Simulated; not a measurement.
Input and output of a self-consistent single point for a (110) slab of CsAu (cut from a parent of space group no. 221; 8 atoms in the cell).

Computed with LDA (PW92), default PAW files made with PBE (plane waves).

The change in words: vacuum of 6 angstrom (first run: 14 Å); efield.axis: default → 3; efield.dipole_correction: default → true. Reference geometry:
```yaml
crystal:
  lattice:
    - [4.30426, 0.00000, 0.00000]
    - [0.00000, 6.08715, 0.00000]
    - [0.00000, 0.00000, 23.13070]
  atoms:
    - { symbol: Cs, position: [0.00000, 0.50000, 0.30263] }
    - { symbol: Au, position: [0.50000, 0.00000, 0.30263] }
    - { symbol: Cs, position: [0.00000, 0.00000, 0.43421] }
    - { symbol: Au, position: [0.50000, 0.50000, 0.43421] }
    - { symbol: Cs, position: [0.00000, 0.50000, 0.56579] }
    - { symbol: Au, position: [0.50000, 0.00000, 0.56579] }
    - { symbol: Cs, position: [0.00000, 0.00000, 0.69737] }
    - { symbol: Au, position: [0.50000, 0.50000, 0.69737] }
```

Reference input (self-consistent single point, DFT, LDA (PW92), plane waves, default PAW files made with PBE): basis.ecutwfc = 420 eV; kpoints.mp_grid.grid = 4 3 1; hamiltonian.xc = lda; hamiltonian.pseudopotentials = {kind: paw} (the program's default PAW files); scf.occupations.method = fermi_dirac; scf.occupations.width = 0.02 eV. This run's input differs from it in these lines:

Input:
```diff
@@ -5,12 +5,12 @@
     - [0.000000, 6.087149, 0.000000]
-    - [0.000000, 0.000000, 23.130702]
+    - [0.000000, 0.000000, 15.130706]
   atoms:
-    - { symbol: Cs, position: [0.000000, 0.500000, 0.302628] }
-    - { symbol: Au, position: [0.500000, 0.000000, 0.302628] }
-    - { symbol: Cs, position: [0.000000, 0.000000, 0.434211] }
-    - { symbol: Au, position: [0.500000, 0.500000, 0.434211] }
-    - { symbol: Cs, position: [0.000000, 0.500000, 0.565794] }
-    - { symbol: Au, position: [0.500000, 0.000000, 0.565794] }
-    - { symbol: Cs, position: [0.000000, 0.000000, 0.697372] }
-    - { symbol: Au, position: [0.500000, 0.500000, 0.697372] }
+    - { symbol: Cs, position: [0.000000, 0.500000, 0.198272] }
+    - { symbol: Au, position: [0.500000, 0.000000, 0.198272] }
+    - { symbol: Cs, position: [0.000000, 0.000000, 0.399427] }
+    - { symbol: Au, position: [0.500000, 0.500000, 0.399427] }
+    - { symbol: Cs, position: [0.000000, 0.500000, 0.600581] }
+    - { symbol: Au, position: [0.500000, 0.000000, 0.600581] }
+    - { symbol: Cs, position: [0.000000, 0.000000, 0.801728] }
+    - { symbol: Au, position: [0.500000, 0.500000, 0.801728] }
 basis:
@@ -22,2 +22,5 @@
   pseudopotentials: { kind: paw }
+efield:
+  axis: 3
+  dipole_correction: true
 scf:
@@ -27,3 +30,2 @@
   eigenvalues: true
-  stress: true
```

The program printed (abridged):

```
SCF iter   1: F=—  HF=-73479.504162 eV  |F-HF|=—  |Δ(HF+E_count)|=         —  Δρ=3.36e-3  dr2=6.02e-2  ethr=1.77e-3  p=-0.000 e·Å  D=-3.47e-6 V/Å  ΔV_dip=0.00 eV  dr2_dipole=1.62e-8  V_vac-E_F(+/−)=2.74/3.03 eV  ⟨swp⟩=9.2  Hψ=1870  notcnv=0  defer=1
all-band conjugate gradients solve this SCF's bands
efield: sawtooth ramp at fractional position 0.9500 (placed from the atoms, in the widest stretch of the axis that holds none …
   [... lines left out ...]
WARN: efield: at this solve's end the planar-averaged density reaches 4.89e-2 e/Å³ inside the ramp window [0.8839, 0.1161] (bound 1e-5 e/Å³) …
SCF 1 converged in 8 iterations: F = -73479.489983 eV  dr2 = 3.99e-8
Free energy (F): -73479.489983 eV
Internal energy: -73479.489983 eV  (E = F + TS)
E sigma→0 (E₀):  -73479.489983 eV
Fermi energy:    4.820020 eV
Dipole field:    D = 0.000000 V/Å  (p = 0.000001 e·Å, saw-weighted, corrected)
Work function:   Φ+ = withheld (plateau slope 6.1e0 eV/Å)   Φ− = withheld (plateau slope 3.8e0 eV/Å)
Levels:          The Fermi level and band energies are counted from a zero that moves with the ramp; work functions are not
Vacuum region:   at the solve's end the planar-averaged density reaches 4.89e-2 e/Å³ inside the ramp window [0.8839, 0.1161] (bound 1e-5 e/Å³)
--- Forces (eV/Å), atoms counted from 1 ---
  atom   1  Cs     0.00000000     0.00000000     0.16411187
  atom   2  Au     0.00000000     0.00000000     0.24710412
  atom   3  Cs     0.00000000     0.00000000    -0.03413535
  atom   4  Au     0.00000000     0.00000000    -0.03951101
  atom   5  Cs     0.00000000     0.00000000     0.03407978
  atom   6  Au     0.00000000     0.00000000     0.03949117
  atom   7  Cs     0.00000000     0.00000000    -0.16406109
  atom   8  Au     0.00000000     0.00000000    -0.24708078
```

The run converged in 8 iterations. Against the reference run the free energy goes down by 4.4 meV/atom, the largest force goes from 0.265 to 0.247 eV/Å and the gap on the mesh goes from 1.416 to 1.363 eV.

The starting cell comes from a database of computed structures (which also holds hypothetical and non-ambient phases and stackings), without a prior relaxation at this level. The slab is cut from that crystal, and its faces are unrelaxed. Its lattice was rescaled by up to half a per cent. Spin-orbit coupling is off.
